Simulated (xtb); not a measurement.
xtb 6.7.1, GFN1-xTB: Cd(OH)(fmdH)(NH3)2 ([NH3]->[Cd]1(<-[NH3])([OH])[NH]C=[NH]->1), 17 atoms. The geometry is a generated start, not checked to be a minimum at this level.

```json
{
  "method": "GFN1-xTB",
  "--acc": "1 (default)",
  "--etemp (K)": "300 (default)",
  "detailed input (--input)": "none: ANC optimiser, Lindh (1995) Hessian, microcycle=20, maxdispl=1.0, hlow=0.01 (default)",
  "basis_functions": "48",
  "valence_electrons": "42"
}
```

```xyz
17

Cd     0.0542     0.0707     0.0983
O      2.0318    -0.0549    -0.2614
H      2.4725     0.6598     0.2086
C     -1.1258     1.5853     1.7946
N     -1.0063     0.3034     2.0146
N     -0.6735     2.0782     0.6739
H     -1.6014     2.2384     2.5420
H     -1.3909    -0.0151     2.8965
H     -0.7910     3.0803     0.5722
N      0.2928    -2.3966    -0.0268
H      0.0440    -3.0514    -0.7598
H      0.2251    -2.8749     0.8652
H      1.2659    -2.1216    -0.1581
N     -0.0764     0.0896    -2.3784
H     -0.2710     1.0081    -2.7621
H     -0.3845    -0.6081    -3.0468
H      0.9346     0.0087    -2.2724
```

Charge 0 and multiplicity 1 are set for this test and not shown to be the ground state.

The structure is relaxed from this start with --opt LEVEL for the levels crude, sloppy, loose, lax, normal, tight, vtight, extreme, once each. Up to the end of the extreme run atoms move by at most 1.8 Å along an axis.

Task: Which level is enough to come within 1 meV of the tightest end point?

Result: tight: 117 cycles against 127, ending 0.078 meV above.

```tsv
level	cycles	energy above the extreme run (meV)	gradient norm (eV/Å)
crude	4	52	0.33
sloppy	12	28	0.27
loose	13	27	0.11
lax	14	26	0.11
normal	23	25	0.039
tight	117	0.078	0.033
vtight	123	under 0.01	0.0099
extreme	127	—	0.0066
```
